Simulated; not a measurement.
Start from Si in the diamond structure (space group Fd-3m, No. 227; a = 5.434 Å).

Structures relaxed with PBEsol (PAW; 420 eV plane waves; no spin-orbit coupling).

Base:

Simulated powder pattern, Cu Kα1, λ = 1.54056 Å (kinematic, ideal powder, no thermal factors, no anomalous dispersion; the 8 strongest lines at most, above 2 %, up to 2θ = 90°):

| 2θ (°) | I/Imax (%) | hkl |
|---|---|---|
| 28.43 | 100 | (111) |
| 47.28 | 67 | (220) |
| 56.09 | 40 | (311) |
| 69.09 | 11 | (400) |
| 76.33 | 16 | (331) |
| 87.97 | 23 | (422) |

One thing is altered: Mg replaces 62.5 % of the Si, ordered in a cell of 8 atoms (starting symmetry R3m) and fully relaxed.

Starting cell:

```
CELL_PARAMETERS angstrom
     -3.17158     0.00000    -3.17158
     -3.17158     3.17158     0.00000
      6.34317     9.51475    -9.51475
ATOMIC_POSITIONS crystal
  Mg 0.62500 0.62500 0.12500
  Mg 0.87500 0.87500 0.37500
  Mg 0.12500 0.12500 0.62500
  Si 0.37500 0.37500 0.87500
  Si 0.93750 0.93750 0.18750
  Mg 0.18750 0.18750 0.43750
  Si 0.43750 0.43750 0.68750
  Mg 0.68750 0.68750 0.93750
```

Q: What does the powder pattern become after the relaxation?

A: 
Simulated powder pattern, Cu Kα1, λ = 1.54056 Å (kinematic, ideal powder, no thermal factors, no anomalous dispersion; the 8 strongest lines at most, above 2 %, up to 2θ = 90°):

```tsv
2θ (°)	I/Imax (%)	hkl
7.32	42	(003)
25.26	27	(012)
26.68	95	(104)
35.16	73	(1 0 10)
37.01	23	(0 1 11)
40.97	19	(1 0 13)
43.06	56	(0 1 14)
43.61	100	(110)
```

The indices refer to each structure's own conventional cell; one index is shown for lines that coincide. The space group is now R3m (No. 160). The diamond network does not survive the relaxation: the volume falls from 31.9 Å³ per atom in the starting cell to 22.5 Å³, and Mg atoms gain more than four close neighbours. The lines are therefore those of a different, hypothetical structure, not silicon's lines shifted or split.

Each cell is one ordered arrangement of few atoms, which overstates ordering effects compared with a random alloy. No phonon test of stability was made. The final runs are not spin-polarised.
